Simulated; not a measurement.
Base system: GeO₂ in the rutile structure (space group P4_2/mnm, No. 136; a = 4.4281 Å, c = 2.8842 Å). Axes: x, y, z lie along a, b, c of the conventional cell.

Method: PBEsol (PAW; 420 eV plane waves; no SOC).

Strains are applied to the cell and any free atomic positions relax; under biaxial strain the out-of-plane vector relaxes too; under stress the whole cell relaxes.

One change was made to it. Results:

```csv
quantity,base,after
band gap,1.57 eV,1.32 eV
electron mass,"0.20 mₑ along c, 0.24 mₑ across (at Γ)","0.20 mₑ out of plane, 0.24 mₑ in plane (at Γ)"
gap character,direct at Γ,direct at Γ
```

Which change produced these results?
A. strain tensor (xx, yy, zz, yz, xz, xy) = (−2.33, +1.44, +0.95, −0.53, +2.14, +1.23) %
B. uniaxial stress, 1 GPa tension along z
C. uniaxial strain ε_yy = +4.68 %
D. biaxial strain +1.46 %, plane normal [001], relaxed out of plane
E. biaxial strain +4.62 %, plane normal [001], relaxed out of plane

E, biaxial strain +4.62 %, plane normal [001], relaxed out of plane. For comparison, the band gap in the other runs: uniaxial stress, 1 GPa tension along z gives 1.54 eV; biaxial strain +1.46 %, plane normal [001], relaxed out of plane gives 1.45 eV; strain tensor (xx, yy, zz, yz, xz, xy) = (−2.33, +1.44, +0.95, −0.53, +2.14, +1.23) % gives 1.56 eV; uniaxial strain ε_yy = +4.68 % gives 1.23 eV.

Effective masses come from finite differences of ±0.01 Å⁻¹. Beyond what the load breaks, stability against distortions was not tested. Labels are those of the standard path for the cell's own space group.
